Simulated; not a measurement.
```xyz
48
Lattice="3.2078 0.0000 0.0000 -1.6039 2.7780 0.0000 0.0000 0.0000 63.3407" Properties=species:S:1:pos:R:3 pbc="T T T"
B      0.0000     0.0000     0.0150
P      0.0000     0.0000     2.0028
B      0.0000     3.7040     2.6655
P      0.0000     3.7040     4.6323
B      0.0000     1.8520     5.2898
P      0.0000     1.8520     7.2588
B      0.0000     0.0000     7.9166
P      0.0000     0.0000     9.8857
B      0.0000     3.7040    10.5435
P      0.0000     3.7040    12.5111
B      0.0000     1.8520    13.1710
P      0.0000     1.8520    15.1600
B      0.0000     3.7040    15.8255
P      0.0000     3.7040    17.8114
B      0.0000     1.8520    18.4774
P      0.0000     1.8520    20.4638
B      0.0000     3.7040    21.1286
P      0.0000     3.7040    23.1164
B      0.0000     1.8520    23.7791
P      0.0000     1.8520    25.7458
B      0.0000     0.0000    26.4034
P      0.0000     0.0000    28.3724
B      0.0000     3.7040    29.0302
P      0.0000     3.7040    30.9993
B      0.0000     1.8520    31.6571
P      0.0000     1.8520    33.6247
B      0.0000     0.0000    34.2846
P      0.0000     0.0000    36.2735
B      0.0000     1.8520    36.9391
P      0.0000     1.8520    38.9249
B      0.0000     0.0000    39.5910
P      0.0000     0.0000    41.5773
B      0.0000     1.8520    42.2422
P      0.0000     1.8520    44.2299
B      0.0000     0.0000    44.8927
P      0.0000     0.0000    46.8594
B      0.0000     3.7040    47.5169
P      0.0000     3.7040    49.4860
B      0.0000     1.8520    50.1438
P      0.0000     1.8520    52.1128
B      0.0000     0.0000    52.7706
P      0.0000     0.0000    54.7383
B      0.0000     3.7040    55.3982
P      0.0000     3.7040    57.3871
B      0.0000     0.0000    58.0526
P      0.0000     0.0000    60.0385
B      0.0000     3.7040    60.7046
P      0.0000     3.7040    62.6909
```

These are PBE (plane waves to 420 eV, PAW) values and carry that method's errors. Scalar-relativistic, without spin–orbit coupling; PBE gaps are too small against experiment. Its k-point mesh 9×9×1, Fermi–Dirac width 0.01 eV.

Q: Which polytype is this, and how does it compare with the cubic form?

A: BP 24R (hcccchhh), stacking ACBACBCBCBACBABABACBACAC, hexagonality 50 %, space group R3m (a stacking that need not occur in nature); +4.7 meV/atom against 3C, layer spacing over a = 0.8227 (ideal 0.8165).
